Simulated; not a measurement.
Consider MgB$_{2}$ (space group P6/mmm, No. 191; relaxed with 0.1 eV smearing).

```
CELL_PARAMETERS angstrom
      3.07530     0.00000     0.00000
     -1.53765     2.66329     0.00000
      0.00000     0.00000     3.52482
ATOMIC_POSITIONS crystal
  Mg 0.00000 0.00000 0.00000
  B  0.66667 0.33333 0.50000
  B  0.33333 0.66667 0.50000
```

Cartesian axes are those of the cell as printed.

Computed with PBE (PAW; 420 eV plane waves; without spin-orbit coupling).

Base values:

The band gap is zero.

Perturbation: a pure shear with ε_xz = ε_zx = 0.0143, atoms relaxed at fixed cell.

Task: What happens to the energy relative to the base, stress and band gap?

Result: The energy goes up by 1.8 meV/atom; the stress (xx, yy, zz, yz, xz, xy; compression positive) amounts to (0.1, 0.0, 0.2, 0.0, -2.1, 0.0) GPa; the band gap is still zero.

The cells carry an imposed strain or load. Whether these cells are dynamically stable was not tested. The final runs are not spin-polarised.
